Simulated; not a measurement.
```
CELL_PARAMETERS angstrom
      4.91212     0.00000     0.00000
     -2.45606     4.25402     0.00000
      0.00000     0.00000    13.34557
ATOMIC_POSITIONS crystal
  Ga 0.00000 0.00000 0.85737
  Al 0.66667 0.33333 0.18720
  Al 0.33333 0.66667 0.51573
  Al 0.00000 0.00000 0.35573
  Ga 0.66667 0.33333 0.68546
  Ga 0.33333 0.66667 0.02450
  Al 0.00000 0.00000 0.15116
  Al 0.66667 0.33333 0.48154
  Ga 0.33333 0.66667 0.81032
  Al 0.00000 0.00000 0.64342
  Al 0.66667 0.33333 0.98466
  Ga 0.33333 0.66667 0.31063
  O  0.02315 0.66767 0.41763
  O  0.70082 0.99649 0.74577
  O  0.36014 0.32088 0.08668
  O  0.64452 0.97685 0.41763
  O  0.29567 0.29918 0.74577
  O  0.96075 0.63986 0.08668
  O  0.97727 0.33209 0.57849
  O  0.63576 0.65189 0.91895
  O  0.30555 0.01204 0.24991
  O  0.66791 0.64518 0.57849
  O  0.34811 0.98387 0.91895
  O  0.98796 0.29351 0.24991
  O  0.35482 0.02273 0.57849
  O  0.01613 0.36424 0.91895
  O  0.70649 0.69445 0.24991
  O  0.33233 0.35548 0.41763
  O  0.00351 0.70433 0.74577
  O  0.67912 0.03925 0.08668
```

The mixing enthalpy is taken against the end members in the corundum type (which need not be the stable form of Ga2O3), relaxed in the same cell and mesh.

These are PBE (plane waves to 420 eV, PAW) values and carry that method's errors. No spin–orbit coupling; PBE gaps are too small against experiment. Its k-point mesh 5×5×2, Fermi–Dirac width 0.01 eV.

**Question.** Give the composition and order of this alloy cell, and its volume, bond lengths, mixing enthalpy and gap.

**Answer.** A 30-atom cell of (Al,Ga)2O3 started in the corundum structure, site fractions Al 0.583, Ga 0.417, short-range order -0.03 in the first shell of the mixed sites (0 is random, a negative value favours unlike neighbours), space group P3 at the end, an ordered arrangement that its symmetry holds.
| Property | Value |
|---|---|
| volume per atom | 9.30 Å³ |
| Al–O bonds | 1.946 Å on average, from 1.865 to 2.040 (42) |
| Ga–O bonds | 2.012 Å on average, from 1.921 to 2.103 (30) |
| mixing enthalpy per site of the mixed sublattice | 31 meV |
| departure of the mean lattice parameter from Vegard's line | under 0.15 %, inside the noise of the relaxations |
| PBE gap over the mesh and listed points off it | 3.93 eV |
